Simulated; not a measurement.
Defect calculation: S on the Pt site in fcc Pt

Level of theory: PBE, PAW (plane waves to 420 eV). Details: 32-site cell; 6×6×6 shifted k-points; start: the Pt site; no spin–orbit coupling; energies good to tenths of an eV; the relaxation kept the symmetry of the starting site.

Neighbours after relaxation, in Å: of the S atom: Pt 2.79, Pt 2.79, Pt 2.79, Pt 2.79, Pt 2.79, Pt 2.79, Pt 2.79, Pt 2.79 (the shell may go on).

Formation energies E_f are those of the neutral cell. Chemical conditions: impurity bounded by its compound with the host (Δμ(Pt) = 0.00 eV, Δμ(S) = -0.88 eV, bounded by PtS (P4_2/mmc); only phases computed here count, gases as isolated molecules at 0 K). Reference phases: Pt: fcc Pt, S: S8 molecule in a box.

```
charge         moment (μB)  point group  largest move off a lattice site (Å)  E_f, impurity bounded by its compound with the host (eV)
------  ------------------  -----------  -----------------------------------  --------------------------------------------------------
0       not spin-polarised           Oh                                 0.01                                                      2.38
```

Point groups are those of the whole cell at tolerances of 0.03 and 0.1 Å ("near" where only the looser one holds); none is given for unsettled states.

All states together cost about 4 core-minutes (a rough figure).
